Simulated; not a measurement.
The parent structure is SnO₂ in the rutile structure (space group P4_2/mnm, No. 136).

```xyz
6
Lattice="4.7692 0.0000 0.0000 0.0000 4.7692 0.0000 0.0000 0.0000 3.2120" Properties=species:S:1:pos:R:3 pbc="T T T"
Sn     0.0000     0.0000     0.0000
Sn     2.3846     2.3846     1.6060
O      3.8453     3.8453     1.6060
O      0.9239     0.9239     1.6060
O      1.4607     3.3085     0.0000
O      3.3085     1.4607     0.0000
```

Level of theory: plane-wave PAW DFT at the PBEsol level (unnamed code 420 eV), spin-orbit coupling left out.

Base values:

- Band gap = 0.92 eV
- Pressure = 0.0 GPa

Perturbation: every lattice vector is stretched by 5.28 %, atoms relaxed at fixed cell.

Task: What does the calculation give for the band gap, energy relative to the base, pressure and largest internal atomic displacement after the change?

Result: The band gap changes from 0.92 eV to zero; the energy rises by 151 meV/atom; the pressure (mean of the normal stresses, compression positive) goes from zero to -20.2 GPa; the largest internal atomic displacement is 0.033 Å.

The cells carry an imposed strain or load. Whether these cells are dynamically stable was not tested. The base started in Imma and relaxed to P4_2/mnm at this level. The final runs are not spin-polarised. Gaps under 0.05 eV, about the width of the smearing, are given as zero. A zero or small gap of SnO2 under isotropic strain +5.28 % can be the functional's error rather than a property of the material.
